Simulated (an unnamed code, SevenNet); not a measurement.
## Lattice parameter c of L1₀ (CuAu-type) FePd at several levels of theory

No measured value is used here.

```tsv
level (code)	value (Å)
SevenNet-l3i5	3.775
LDA (unnamed code)	3.672
PBE (unnamed code)	___
PBE-D4 (unnamed code)	3.743
r²SCAN+rVV10 (unnamed code)	3.725
B3LYP (VWN-RPA form) (unnamed code)	___
```

Some entries are withheld; supply them.


- PBE (unnamed code), value (Å): 3.771
- B3LYP (VWN-RPA form) (unnamed code), value (Å): 3.796

Spin-polarised runs: LDA (parallel moments), PBE (parallel moments), PBE-D4 (parallel moments), r²SCAN+rVV10 (parallel moments), B3LYP (VWN-RPA form) (parallel moments). Cutoffs and k meshes differ between the levels. The unnamed code's density-functional and Hartree–Fock values are scalar-relativistic unless marked +SOC, with PAW data made under PBE.

Machine-learned potentials (SevenNet-l3i5) are trained on DFT data: a solid inside that data is no test of them.
